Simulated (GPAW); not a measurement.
Worked example: self-consistent single point of PbTe (I4mm, 2 atoms in the cell) in GPAW.

Method of the run: PBE, LCAO dz(dzp), GPAW PAW datasets PBE (gpaw-data 1.0.1) in GPAW 25.7.0.

```yaml
crystal:
  lattice:
    - [0.00000, 3.22031, 3.22031]
    - [3.22031, 0.00000, 3.22031]
    - [3.22031, 3.22031, 0.00000]
  atoms:
    - { symbol: Te, position: [0.50776, 0.50776, 0.49224] }
    - { symbol: Pb, position: [0.00000, 0.00000, 0.00000] }
```

Reference input (self-consistent single point, DFT PBE, LCAO dzp, GPAW PAW datasets PBE (gpaw-data 1.0.1)): mode = lcao; h = 0.18 Å; basis = dzp; xc = PBE; kpts = 3 3 3; mesh shift (steps) = 0 0 0; occupations.name = fermi-dirac; occupations.width = 0.05 eV; symmetry.symmorphic = false; symmetry.tolerance = 0.0005; maxiter = 150. This run's input differs from it in these lines:

```diff
@@ -13,3 +13,3 @@
             h=0.18,
-            basis='dzp',
+            basis='dz(dzp)',
             xc='PBE',
```

Output, abridged:

```
     iter     time        total  log10-change:
                         energy   eigst   dens
iter:   1 --:--:--    -6.759340        c
iter:   2 --:--:--    -6.749553        c -1.56
iter:   3 --:--:--    -6.709094        c -1.59
iter:   4 --:--:--    -6.704499        c -2.00
iter:   5 --:--:--    -6.703554c       c -2.32
iter:   6 --:--:--    -6.703266c       c -2.66
iter:   7 --:--:--    -6.703247c       c -3.26
iter:   8 --:--:--    -6.703246c       c -3.77
iter:   9 --:--:--    -6.703246c       c -5.09c
Converged after 9 iterations.

Dipole moment: (-2.276800, -2.276800, -2.218174) |e|*Ang

Energy contributions relative to reference atoms: (reference = -752065.146798)

Kinetic:        +28.993205
Potential:      -27.447736
External:        +0.000000
XC:              -8.406415
Entropy (-ST):   -0.000000
Local:           +0.157700
SIC:             +0.000000
--------------------------
Free energy:     -6.703246
Extrapolated:    -6.703246

Showing only first 2 kpts
 Kpt  Band  Eigenvalues  Occupancy
  0     8      4.48323    2.00000
  0     9      4.48331    2.00000
  0    10     10.06054    0.00000
  0    11     10.06114    0.00000

  1     8      3.85806    2.00000
  1     9      4.23986    2.00000
  1    10      8.95964    0.00000
  1    11      9.05065    0.00000

Fermi level: 6.49620

Gap: 1.918 eV
Transition (v -> c):
  (s=0, k=5, n=9, [0.33, 0.33, 0.33]) -> (s=0, k=5, n=10, [0.33, 0.33, 0.33])
No difference between direct/indirect transitions
Energy (eV): -6.703246

Forces in eV/Ang:
  0 Te    0.00000    0.00000   -0.02681
  1 Pb    0.00000    0.00000    0.00171
```

The run converged in 9 iterations. Against the reference run the free energy goes up by 200 meV/atom, the largest force goes from 0.033 to 0.027 eV/Å and the gap on the mesh goes from 1.905 to 1.918 eV. This 3 × 3 × 3 mesh misses the L point, where PbTe has its band edges, so both gaps are far wider than the true PBE gap. The forces on the two atoms should cancel but don't: the leftover is a numerical error nearly as large as the largest force, so the forces here say little about the real pull on the moved atom.

The starting cell has typed, rounded lattice constants, without a prior relaxation at this level. Its lattice was rescaled by up to half a per cent. One atom was moved a little off its site on purpose. Spin-orbit coupling is off. Values carry the incompleteness of an atom-centred basis.
